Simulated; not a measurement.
The (110) surface of tetragonal PbTiO3 in its 1x1 cell (cut with top plane O + Pb + Ti, bottom plane O + Pb + Ti), relaxed from an ideal cut (the real face may reconstruct), outermost plane spacing 1.36 Å in the ideal cut (one of several cuts of this face), with 0.667 Pb, 0.667 Ti a cell over the bulk's ratio

These are PBE (plane waves to 420 eV, PAW) values and carry that method's errors.

Model: 23-atom slab, O13Pb5Ti5, 10.9 Å thick at the start, 6x5x1 mesh, Fermi-Dirac 0.025 eV, dipole correction, all atoms relaxed; held to the start's symmetry, so lower structures may exist; no spin (no spin-polarised run to compare, though such a face may carry moments), no spin-orbit, no U. The slab shows no gap over 0.04 eV on its mesh.

```
Quantity                                                                                              Value
-------------------------------------------------------------------  --------------------------------------
work function of the top face                                                                       3.46 eV
ionisation potential (bulk valence edge below the top vacuum level)                                 5.27 eV
energy released by relaxation                                                                       0.98 eV
cost                                                                 about 12 core-minutes (a rough figure)
```
